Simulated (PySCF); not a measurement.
PySCF 2.14.0, PBE0/def2-svp: C=C=C[SiH2][Si@H](F)O[SiH3], 17 atoms. The geometry is a generated start, not checked to be a minimum at this level.

* **task**: energy and gradient
* **method**: pbe0
* **basis**: def2-svp
* **mol.max_memory**: 7000 MB
* **mf.init_guess**: minao (default)
* **mf.DIIS**: CDIIS (default)
* **mf.diis_space**: 8 (default)
* **mf.conv_tol**: 1e-09 (default)
* **mf.grids.level**: 3 (default)
* **basis functions (reference run)**: 169
* **grid points (reference run)**: 216512

```xyz
17

C      3.9946     0.1345    -0.2030
C      2.9332    -0.5854    -0.0049
C      1.8809    -1.3149     0.2040
Si     0.2704    -0.8622    -0.5084
Si    -0.7199     0.8718     0.6987
F     -0.9561     0.4213     2.2213
O     -2.1901     1.2974     0.0633
Si    -3.6760     0.6161    -0.1830
H      4.4883     0.1386    -1.1682
H      4.4202     0.7266     0.5994
H      1.9328    -2.2123     0.8077
H     -0.6185    -2.0575    -0.4871
H      0.4260    -0.4705    -1.9382
H      0.1604     2.0696     0.6974
H     -4.5408     1.5720    -0.9146
H     -4.2980     0.2650     1.1148
H     -3.5074    -0.6101    -0.9993
```

The reference run uses exact four-centre integrals. Each setting ran once; only counts and results are compared.

Settings tried, all else as in the reference:
- density fitting of J alone, exact K
- density fitting, auxbasis = autoaux
- density fitting
- density fitting, auxbasis = def2-universal-jfit

Question: Which settings reproduce the reference to 1.0 meV/atom in energy, 10 meV/Å in forces (largest component)?

Answer: Within it: density fitting; density fitting, auxbasis = autoaux; density fitting of J alone, exact K. Outside: density fitting, auxbasis = def2-universal-jfit.

| setting | energy against the reference | difference in forces (largest component) |
|---|---|---|
| density fitting | −0.19 meV/atom | 1.5 meV/Å |
| density fitting, auxbasis = autoaux | −0.019 meV/atom | 1.9 meV/Å |
| density fitting of J alone, exact K | −0.35 meV/atom | 1.9 meV/Å |
| density fitting, auxbasis = def2-universal-jfit | +2000 meV/atom | 910 meV/Å |

Total energies are compared; such shifts often cancel in part in energy differences. def2-universal-jfit is made for Coulomb alone and misses functions that exchange needs. Also tried and not ranked: density fitting, auxbasis = def2-universal-jkfit (same energy as a listed run); COSX exchange (sgx_fit, pjs) with fitted J, mf.with_df.grids_level_i = 1, mf.with_df.grids_level_f = 1 (gradient came out as NaN); COSX exchange (sgx_fit, pjs) with fitted J, mf.with_df.grids_level_i = 1, mf.with_df.grids_level_f = 2 (default) (gradient came out as NaN); COSX exchange (sgx_fit, pjs) with fitted J, mf.with_df.grids_level_i = 1, mf.with_df.grids_level_f = 3 (gradient came out as NaN); COSX exchange (sgx_fit, pjs) with fitted J, mf.with_df.grids_level_i = 1, mf.with_df.grids_level_f = 4 (gradient came out as NaN). The tolerance is a choice made for this comparison.
